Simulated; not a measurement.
Structure of amorphous Ge₆₆O₁₂₀ (periodic cell):

```xyz
186
Lattice="14.5584 0.3572 -0.2161 0.3572 14.9534 -0.0204 -0.2161 -0.0204 14.0913" Properties=species:S:1:pos:R:3 pbc="T T T"
Ge     4.2523     3.3180     2.1753
Ge    12.6290    11.6524    12.7843
Ge     6.1386     4.2462     9.7979
Ge     6.0752     4.3593    -0.0004
Ge     3.7135    10.2031     6.8203
Ge    13.8911    11.7553     9.3095
Ge     4.4359     5.7813    11.8748
Ge    12.1076    13.9870    10.5185
Ge     9.3555    10.3702     9.2497
Ge     8.1230     3.5546    12.1014
Ge     0.7977    14.0964    13.1205
Ge     0.7237     2.3471     9.2431
Ge     5.4849    12.6018     4.9562
Ge    13.2682     3.5429     3.3420
Ge     6.4590     4.8701     3.8785
Ge     5.4704     4.5195     6.7732
Ge    11.0688     1.0065     7.2333
Ge    14.3346     4.4995     6.3591
Ge    11.8250     9.5479    10.6739
Ge    13.6559     6.8560    10.3553
Ge     5.0870     9.8149     3.8206
Ge     9.2943     3.6847     6.9769
Ge     8.9912    12.6235    11.6909
Ge    13.1708    11.4976     6.2221
Ge     1.1932     8.7578    10.0691
Ge     0.3158    11.3558     1.2721
Ge     3.8713     8.7661    11.2242
Ge     7.5150     7.7911     4.1765
Ge    10.6948     5.4000     2.9321
Ge    13.9037     6.7937     1.8448
Ge    10.7280    13.5850     5.5311
Ge     3.4406     0.3399    12.5565
Ge     3.6175     2.2463     5.8937
Ge     2.5976     5.2306     6.0858
Ge     5.4733    13.4001     8.2842
Ge     9.2751     8.0143     1.5905
Ge     8.7342    14.9318     1.6760
Ge    13.9922     5.0517    13.0723
Ge     6.5337    10.4377     8.0098
Ge     1.1018     3.8123     1.7107
Ge     8.6132    10.6009    13.9478
Ge     4.4594    14.7310     3.7750
Ge     5.1540     0.4984     1.2155
Ge     2.4431     8.1538     4.8203
Ge     3.5319    11.8616    11.0105
Ge     6.7433     8.6695    12.2026
Ge    11.5343     9.4709     4.9686
Ge     2.6576    14.9773     7.8941
Ge     1.2381    10.5947    12.4652
Ge     8.4789     0.5152    12.5557
Ge    11.7211     5.4880     7.9115
Ge    11.6081     8.4082    13.6885
Ge     5.0465     8.1254     0.9238
Ge     9.0807    11.1365     6.1636
Ge     0.8551    14.1588     3.2397
Ge     3.3698     3.0756    10.7148
Ge    10.0945     6.8217     5.6584
Ge    12.1327     0.7831     4.3655
Ge     6.4650    14.2387    11.0699
Ge     6.0539    11.5974     1.4434
Ge    13.5784     2.2213    11.8511
Ge     2.0169    12.6463     5.6993
Ge    14.3366    10.0209     3.8143
Ge     8.8746     6.6300    12.9093
Ge    11.1681     2.4062    10.1955
Ge     8.3013     3.3779     2.1384
O     12.7655     8.1453    11.2031
O     14.2908     3.7412     4.7615
O     12.4630     5.1062     2.9075
O      4.7838    14.0731    11.6531
O      3.3771     4.3714    11.9315
O      2.6648     8.8336     6.4528
O      9.1705     2.1357    12.2016
O      6.9200    14.4709     1.0565
O      4.4501     4.0122     0.5630
O     11.9775     2.3462     3.5099
O      4.9715     2.9141     9.9524
O      4.3429     1.1928    13.8002
O      5.8910    11.8031     8.9451
O      7.7644     3.8929    10.4007
O     12.8359     5.4174     6.5454
O      6.0878     8.6370     4.7004
O      3.5136     7.2595    12.0983
O      0.7126    10.2834     9.3149
O      8.3416     7.1202     0.3905
O      6.5912     4.4945     8.1186
O      1.2034     8.8893    11.8512
O      9.4452    14.7503    -0.0526
O      5.3959     9.6705     1.9957
O     13.4444     6.2000     0.1044
O      6.3318     5.4404     5.5542
O      7.2044    12.7118    11.6319
O      9.9565    10.9691     7.6912
O      4.7931     4.4797     3.4068
O     10.0754     5.3604     4.6142
O      0.7919     5.3751     2.4722
O      0.2977     7.3174     9.5362
O     13.8490    13.2964    10.1177
O      0.2648     0.9752    12.8859
O      5.3318     1.9186     2.3207
O      9.0511     4.8748    12.8235
O      0.7038     8.1946     4.4258
O      3.4426     9.0241     3.6456
O     13.7118    12.3565     7.6171
O      9.5200    11.9508    13.2620
O      5.6082     8.8918    10.8525
O      6.5026    14.4596     9.2937
O     10.6416     6.9886     2.0993
O      6.0994    14.1442     4.1251
O      0.6037    12.9977     1.8140
O      7.3582    10.7763     6.4318
O      5.2606     2.8747     6.1216
O     12.9461     3.6644    12.6973
O     10.9210    14.8590     4.2994
O      5.7842     8.8653    13.6750
O      5.3787     5.7463    10.3724
O      9.6415    11.7592    10.2980
O      9.9942     9.3943     0.6328
O     10.4656     6.6495     7.3766
O      7.6781     7.2234    11.7445
O      9.8732    10.1001     4.9524
O      2.5357     2.9778     2.3051
O      3.7704    13.2589     4.6291
O      3.4158     1.2380     4.4716
O      8.4832     7.5456     5.6399
O     10.9255    14.2480     7.1556
O     11.9843    12.3618     5.2221
O     12.4221     1.1994     6.0755
O      3.8185    13.8940     8.7016
O      7.1583     4.5438     1.3581
O     14.3156     3.0803     1.9950
O     14.4802     5.8936    11.5693
O     14.0697     2.9477    10.2791
O      1.1595     0.6318     9.1313
O     11.9261    13.1242    12.2352
O      2.5321     3.5734     5.4539
O     10.8575     3.9625     8.0339
O      9.1503    12.7744     5.4820
O     11.6449     1.2461     8.8604
O      9.9152     4.1350     2.0090
O     12.1558     1.2504    11.4122
O      9.5089    14.2931    11.3390
O      7.1139     6.3806     3.1846
O      2.8632     1.5394    11.3975
O      1.8079    12.0528    11.5746
O      6.5313     3.2744    12.8504
O      8.4147     8.7180     2.9368
O      7.8069    11.0668     1.1820
O      8.2388     1.8842     1.3184
O     10.3115     9.0328     9.9195
O      2.8519    11.6824     7.1777
O      0.9094     4.0067    14.0351
O      3.2441     1.4499     7.4092
O     10.4736     7.3321    12.7400
O      9.6224     1.9273     6.7705
O      1.5792    10.8025     0.1319
O      7.9844     9.9240    12.4168
O     14.4913     3.1903     7.5208
O      5.5709     5.8785    13.2517
O     14.0307    11.1451    11.8339
O      2.6117    14.2314    13.2453
O      4.5984    10.8342     5.3470
O      0.5553    10.1745     2.5529
O     13.6809    14.7263     3.5623
O      0.9913     5.4279     6.7866
O     14.5506    11.2152     5.1187
O      3.4491    10.2424    12.1435
O      7.7336     9.6749     9.0668
O     11.5414    10.1862    12.3556
O      5.0666     9.4872     7.7432
O     13.2127    11.4966     0.4180
O      3.9362     5.2733     7.2662
O      4.1335    14.6268     2.0422
O     12.4456     9.8785     6.4416
O      2.9425     8.6847     9.6909
O      5.9113    13.2609     6.5851
O      6.0352    11.4653     3.5759
O     11.3774     7.7250     4.8676
O      7.6632     3.5646     3.8026
O     12.4981     5.8752     9.4473
O      1.7877    14.2365     6.5844
O      6.8010     0.6826    11.9119
O      2.8901     6.4420     4.8343
O     12.5873     9.7781     3.5548
O     12.4345    10.7167     9.5213
O      2.1104     3.4338     9.5213
```

Method: PBE, scalar-relativistic without spin-orbit coupling (plane waves to 420 eV, PAW). The usual formal charges leave 24 electrons over, so the level spacing at the Fermi energy parts defect or band states and needn't be the band gap.

The cell was made by melting and quenching with the CHGNet potential and then relaxed with DFT. O atoms were pushed apart under 1.9 Å during the dynamics, to hinder bonds among them. The hot cell started wider than the set density and was brought back towards it in steps. It is the lowest in DFT energy of 8 quenches. It is a model cell: composition and starting density were chosen by hand, and all elements were melted together. No dispersion term was used. Its density started from a set value of 3.64 and ended at 3.64 g/cm³. The simulated quench (nominally 340 K/ps over its main leg) is rapid and tends to freeze in more defects than a deposited or slowly cooled glass has. One small periodic cell is one sample of the glass; other quenches scatter about these values. The volume was held where the preparation left it and the shape relaxed, at a PBE pressure of 1.3 GPa. Stress components on the final sampling reach 1.3 GPa.

Neighbours within Ge-Ge 2.81 Å, Ge-O 2.32 Å, O-O 1.58 Å count as bonded. Two cations that share two anions don't count as bonded, nor two that share one unless they lie closer than Ge-Ge 2.57 Å.

### Question
Give the coordination numbers, mean bond lengths and angles.

### Answer

```json
{
 "Mean coordination of Ge by anions": "3.74 (8 with 2, 4 with 3, 51 with 4, 3 with 5)",
 "Mean coordination of O": "2.06 (113 with 2, 7 with 3)",
 "Mean Ge-O bond": "1.800 Å (spread 0.078 Å, 247 counted)",
 "Bond angle at Ge": "mean 108.1°, spread 9.9°",
 "Bond angle at O": "mean 124.0°, spread 11.3°"
}
```

### Question
List the pairs of like atoms that count as bonded by the rules above.

### Answer
There are none by these rules.
